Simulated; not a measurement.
Take TaC in the rock salt structure (space group Fm-3m, No. 225; relaxed with 0.1 eV smearing) as the base.

```
TaC
1.0
    0.00000     2.23115     2.23115
    2.23115     0.00000     2.23115
    2.23115     2.23115     0.00000
C Ta
1 1
Direct
  0.00000   0.00000   0.00000
  0.50000   0.50000   0.50000
```

Cartesian axes are those of the cell as printed.

Computed with an electronic-structure code, r2SCAN, PAW, cutoff 500 eV, no SOC.

One change was made to it. Results:

```
quantity                base           after
-----------  ---------------  --------------
space group  Fm-3m (No. 225)  R-3m (No. 166)
pressure             0.0 GPa       -17.3 GPa
```

### Question
What was done to the base?
A. 5 GPa uniaxial tension along z
B. biaxial strain −4.02 %, plane normal [110]
C. biaxial strain +4.61 %, plane normal [111]

### Answer
C, biaxial strain +4.61 %, plane normal [111]. For comparison, the pressure in the other runs: biaxial strain −4.02 %, plane normal [110] gives 21.9 GPa.

Only the symmetry that the load breaks is released, and stability is untested. So far from ambient conditions the real material may have changed phase.
